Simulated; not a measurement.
Step by step: formation energy of SnO (zinc blende, F-43m) from the elements

Subject: the formation energy of SnO (zinc blende, F-43m) from the elements. Reaction: Sn (white tin) + 1/2 O2 (gas) → SnO (zinc blende). The sign is products less reactants. The value is per atom of the solid.

SnO (zinc blende, F-43m), 2 atoms in the cell; this is a structure built by hand that this text hasn't matched to a measured one; metallic (partly filled levels) with PBE. Conventional cell: a = b = c = 5.4753 Å, α = β = γ = 90.00°.

The program with PAW potentials; structures come from PBE relaxations, nuclei static, no net charge. The program runs with its PAW set soft_1. Other levels take these structures, unless marked own geometry. A dispersion term (D3(BJ), or D4 for r2SCAN) was computed beside these levels and is taken off wherever the name lacks it. Space groups of crystals are read within 0.01 Å. Spin-orbit coupling is left out.

Total energies of the cells in eV, at zero smearing width. They compare only within one column; the weights balance every element.

| cell | atoms | weight | PBE | r2SCAN (own geometry) |
|---|---|---|---|---|
| SnO (zinc blende) | 2 | +2 | -6590.86655 | -6606.13440 |
| Sn (white tin) | 2 | −1 | -12048.49725 | -12077.16094 |
| O2 (gas) | 2 | −1 | -1129.95062 | -1131.97928 |

PBE: 2 × (-6590.86655) − (-12048.49725) − (-1129.95062) = -3.285 eV; dividing by 4 atoms gives -0.82 eV/atom.

r2SCAN (own geometry): 2 × (-6606.13440) − (-12077.16094) − (-1131.97928) = -3.129 eV; dividing by 4 atoms gives -0.78 eV/atom.

What follows from the PBE value: A formula unit of SnO has 2 atoms, so it forms with -0.8213 × 2 = -1.643 eV, or -158.5 kJ/mol at 96.485 kJ/mol per eV.
